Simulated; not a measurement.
S_Ti in TiS2 (P-3m1) (start: the Ti site; 72-site cell, 4×3×3 shifted sampling), charge 0. Level of theory: PBE-D3(BJ), PAW (plane waves to 420 eV).

- total energy of the defect cell: -101808.8810 eV
- total energy of the perfect cell: -103412.2129 eV
- μ(S) in S8 molecule in a box, atoms added +1: -902.1228 eV
- μ(Ti) in hcp Ti, atoms added −1: -2500.2845 eV
- Δμ(S), S-rich: 0.000 eV
- Δμ(Ti), S-rich: -4.312 eV

Work out the formation energy.

E_f = E(defect) − E(perfect) − Σ n μ = 1603.332 − (1602.474) = 0.86 eV.
